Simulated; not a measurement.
# IrGe4 (P3₁21, No. 152, 15 atoms in the cell; start mp-489)

The numbers are results of PBE-D4 (PAW), not measurements.

Run with plane-wave cutoff 500 eV, 12×12×6 k mesh (along the axes of the cell as run), Fermi–Dirac smearing 0.05 eV, no spin polarisation, scalar-relativistic PAW data made under PBE.

Cell (relaxed at this level):

```
CELL_PARAMETERS angstrom
      6.20849     0.00000     0.00000
     -3.10425     5.37671     0.00000
      0.00000     0.00000     7.81268
ATOMIC_POSITIONS crystal
  Ge 0.00000 0.61809 0.66667
  Ge 0.38191 0.38191 0.00000
  Ge 0.61809 0.00000 0.33333
  Ge 0.00000 0.08426 0.66667
  Ge 0.91574 0.91574 0.00000
  Ge 0.08426 0.00000 0.33333
  Ge 0.77992 0.26504 0.88483
  Ge 0.73496 0.51488 0.21816
  Ge 0.48512 0.22008 0.55150
  Ge 0.26504 0.77992 0.11517
  Ge 0.51488 0.73496 0.78184
  Ge 0.22008 0.48512 0.44850
  Ir 0.68471 0.68471 0.50000
  Ir 0.31529 0.00000 0.83333
  Ir 0.00000 0.31529 0.16667
```

```yaml
band_gap: none
```

Note: the relaxation could not lower the start's symmetry, so the cell can be a saddle point above a distorted one.

Spin–orbit coupling is not included.

Static lattice: no zero-point or thermal effects.

A start named mp-… is a Materials Project structure, which need not be a measured phase.
